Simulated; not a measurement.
A periodic cell of KBr (rock salt) whose third vector is tilted, so that it holds one planar fault; atoms relaxed along the normal.

```xyz
12
Lattice="4.7392 0.0000 0.0000 -2.3696 4.1043 0.0000 1.0532 0.0000 23.2175" Properties=species:S:1:pos:R:3 pbc="T T T"
K      0.0000     0.0000    22.0507
Br     0.0000     0.0000     4.9736
K      0.0000     2.7362     3.0287
Br     0.0000     2.7362     8.7738
K      2.3696     1.3681     6.8355
Br     2.3696     1.3681     1.1784
K      0.0000     0.0000    10.6383
Br     0.0000     0.0000    16.3801
K      0.0000     2.7362    14.4411
Br     0.0000     2.7362    20.1876
K      2.3696     1.3681    18.2410
Br     2.3696     1.3681    12.5762
```

k-points: Γ-centred 6×6×1 mesh; occupations: Fermi-Dirac, 0.050 eV; spin polarisation not allowed. Scalar-relativistic, no spin-orbit coupling.

**Question.** By how much is the crystal slipped, and what fault energy does the program with PBE give against the unslipped cell?

**Answer.** On the {111} plane the upper crystal moved by 4/18 of 1/2<110>, a shift of (1.05, 0.00) Å; the fault energy is 160 mJ/m² at the held height of the stack.
